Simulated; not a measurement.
Converging the k-point mesh at a smearing width of 0.02 eV: Zr (P-3m1, 2 atoms in the cell)

```yaml
crystal:
  lattice:
    - [1.62308, -2.81125, 0.00000]
    - [1.62308, 2.81125, 0.00000]
    - [0.00000, 0.00000, 5.17575]
  atoms:
    - { symbol: Zr, position: [0.33333, 0.66667, 0.25966] }
    - { symbol: Zr, position: [0.66667, 0.33333, 0.75000] }
```

Level of theory: PBE (plane waves, PAW).

Base settings: basis.ecutwfc = 420 eV; kpoints.mp_grid.grid = 12 12 7; hamiltonian.xc = pbe; hamiltonian.pseudopotentials = {kind: paw} (the program's default PAW files); scf.occupations.method = gaussian; scf.occupations.width = 0.1 eV.

In this ladder: scf.occupations.width = 0.02 eV.

Only quantities that move along the ladder and can be compared are tabulated.

The count of work is k-points × plane waves × bands × iterations; it is no time. 

The starting cell has typed, rounded lattice constants, without a prior relaxation at this level. Its lattice was rescaled by up to half a per cent. One atom was moved a little off its site on purpose. The program's pressure includes its estimate of the finite-basis (Pulay) stress.

| kpoints.mp_grid.grid | free energy less the last step's (meV/atom) | pressure (GPa) | largest difference of a force vector from the last step's (eV/Å) | count of work / last |
|---|---|---|---|---|
| 4 4 3 | 37.91 | 0.02 | 0.064 | 0.0082 |
| 5 5 3 | 2.00 | -0.56 | 0.021 | 0.011 |
| 6 6 4 | 4.95 | -0.99 | 0.037 | 0.022 |
| 7 7 4 | 3.07 | -0.58 | 0.025 | 0.026 |
| 9 9 5 | -2.43 | -0.72 | 0.029 | 0.046 |
| 11 11 6 | -0.20 | -0.87 | 0.021 | 0.077 |
| 13 13 7 | 0.80 | -0.76 | 0.026 | 0.12 |
| 15 15 9 | -1.45 | -0.77 | 0.002 | 0.19 |
| 19 19 10 | 0.31 | -0.80 | 0.017 | 0.33 |
| 23 23 13 | -0.18 | -0.81 | 0.003 | 0.60 |
| 28 28 15 | 0.00 | -0.80 | 0.000 | 1.0 |

Coarsest kpoints.mp_grid.grid that holds the forces within 0.01 eV/Å of the last step, with all finer ones: 23 23 13; the step before is off by 0.017 eV/Å.

Coarsest kpoints.mp_grid.grid that holds the pressure within 0.5 GPa of the last step, with all finer ones: 5 5 3, at 0.011 of the last step's count of work; the step before is off by 0.81 GPa.

Coarsest kpoints.mp_grid.grid that holds the free energy within 0.5 meV/atom of the last step, with all finer ones: 19 19 10, at 0.33 of the last step's count of work; the step before is off by 1.5 meV/atom.

Keys are those of the program.
